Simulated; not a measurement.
Starting geometry of a relaxation of a model of amorphous Hf₁₈O₃₉La₂, as a machine-learned potential (CHGNet) left it. It is a model cell: composition and starting density were chosen by hand, and all elements were melted together.

```xyz
59
Lattice="9.2078 0.0000 0.0000 0.0000 9.2078 0.0000 0.0000 0.0000 9.2078" Properties=species:S:1:pos:R:3 pbc="T T T"
Hf     8.1587     3.5695     5.2823
Hf     2.3096     1.5650     5.8584
Hf     9.1899     1.3854     8.4097
Hf     1.5956     4.7303     7.1040
Hf     6.2771     9.1398     7.4798
Hf     4.1248     4.9807     0.7700
Hf     3.2425     1.9654     0.4502
Hf     0.5859     4.3703     0.8125
Hf     2.1098     7.6076     2.2128
Hf     3.4096     7.7591     5.2497
Hf     6.4785     3.2172     8.5601
Hf     6.9729     5.4660     2.5101
Hf     0.1291     1.5522     2.6943
Hf     8.2826     7.8728     0.6457
Hf     5.9334     1.0524     4.3532
Hf     5.0842     4.4511     6.0362
Hf     2.6865     8.1441     8.2780
Hf     5.1665     8.1388     1.7163
O      4.3950     5.9945     5.1280
O      5.0535     6.0622     2.2541
O      0.5566     2.6608     6.6668
O      3.7099     6.9987     0.3943
O      0.4732     4.9372     5.3910
O      1.2469     2.1352     1.0423
O      2.4165     6.5698     6.9738
O      6.2964     8.0148     9.1637
O      8.3621     0.6527     1.0189
O      3.6697     3.3025     1.8933
O      8.3965     3.1083     9.2057
O      5.6496     0.7364     2.4867
O      2.1286     1.0169     8.0015
O      2.1350     5.5484     1.7588
O      4.3663     8.3587     7.1253
O      5.7704     2.9793     4.8804
O      3.1626     3.5552     5.9967
O      4.9017     4.6045     8.0922
O      6.1680     4.1475     1.1286
O      6.7188     8.7352     5.5230
O      3.3138     0.0631     1.0394
O      9.1383     3.7483     2.7805
O      8.5906     5.9522     1.4156
O      0.5795     8.7459     3.0059
O      7.2360     5.2412     4.4408
O      7.0749     7.5742     2.4365
O      5.0502     1.7106     8.5924
O      2.4348     3.9414     8.8512
O      1.6369     2.0112     4.0503
O      4.0484     0.7520     5.1851
O      7.3369     1.6527     7.4359
O      7.9583     1.7548     4.2131
O      1.6559     8.8196     5.8555
O      1.8440     6.7558     4.1292
O      7.0308     4.2060     6.8332
O      3.7772     8.1213     3.2742
O      1.1137     7.9236     0.3879
O      8.4186     8.6311     7.8287
O      0.2416     5.3873     8.2956
La     2.2980     4.3820     3.7611
La     9.0062     7.5308     5.0772
```

Level of theory: PBE, scalar-relativistic without spin-orbit coupling (plane waves to 420 eV, PAW). Sampling: the zone centre alone; Fermi-Dirac width 0.02 eV; no spin polarisation. The cell may change its shape at fixed volume.

Cut-offs for bonds: Hf-Hf 3.34 Å, Hf-O 2.62 Å, Hf-La 3.65 Å, O-O 1.58 Å, O-La 3.00 Å, La-La 3.96 Å. Two cations that share two anions don't count as bonded, nor two that share one unless they lie closer than Hf-Hf 3.25 Å, Hf-La 3.55 Å, La-La 3.85 Å.

Q: What does the relaxation do?

A: The energy falls by 12 meV/atom in 14 steps, and the largest force component goes from 0.44 to 0.014 eV/Å. Self-consistency was reached. Stress components of up to 2.2 GPa stay. Mean coordination at one set of cut-offs (metal atoms count anions alone where O, N, F or Cl are present): Hf 6.17 to 6.28, O 3.21 to 3.26, La 7.00 to 7.00.

Q: How do the atoms move (Å, apart from the cell's own change and a common shift)?

A: 
```csv
atom,dx,dy,dz
La59,-0.24,0.12,-0.32
O42,-0.15,0.00,-0.29
O27,-0.18,0.23,-0.04
O40,-0.18,0.02,-0.22
O51,-0.10,0.09,-0.25
Hf14,0.03,0.16,0.20
O44,0.11,-0.03,0.21
O23,0.13,-0.19,-0.03
Hf12,0.19,-0.11,-0.02
O30,0.02,-0.07,0.21
O43,0.20,0.06,-0.01
O19,-0.16,-0.07,-0.10
O29,0.05,0.05,-0.19
O49,-0.06,0.02,-0.18
Hf13,-0.11,0.14,-0.07
O26,-0.01,0.06,0.18
O56,-0.09,0.04,0.16
Hf15,0.00,0.05,0.17
O52,-0.13,0.01,-0.11
Hf18,0.04,-0.07,0.16
O53,0.00,0.14,0.07
O20,0.13,-0.05,0.08
O34,0.03,0.14,0.03
Hf1,-0.03,0.01,0.13
Hf5,-0.04,0.01,0.13
O33,0.02,-0.13,0.02
O22,0.01,-0.08,0.10
Hf17,0.07,-0.06,0.09
Hf16,-0.04,0.10,0.07
O48,0.01,-0.01,0.12
Hf6,0.07,-0.06,0.08
Hf8,0.06,0.01,-0.10
O25,-0.07,0.07,-0.05
O41,0.07,0.06,-0.05
O31,0.01,-0.11,-0.02
O47,-0.01,0.08,-0.07
O37,0.05,-0.09,-0.01
O46,0.03,-0.10,-0.03
O38,-0.06,-0.02,0.08
Hf2,-0.08,0.03,-0.06
Hf10,-0.10,0.02,0.00
O39,0.09,-0.03,-0.01
La58,0.09,0.01,0.01
Hf4,0.08,0.04,0.00
O32,0.06,-0.06,0.00
O45,0.04,-0.07,0.01
O50,0.05,0.00,0.06
O28,0.07,-0.03,0.01
O21,-0.02,-0.06,0.03
O54,-0.05,-0.03,0.04
Hf9,-0.03,-0.06,-0.03
O55,0.00,0.00,-0.07
O35,0.06,-0.03,0.02
Hf7,0.03,-0.05,0.01
Hf3,0.02,-0.04,-0.05
O57,0.05,-0.02,-0.03
Hf11,0.00,0.00,-0.06
O36,-0.05,-0.01,0.04
O24,0.00,-0.04,-0.04
```
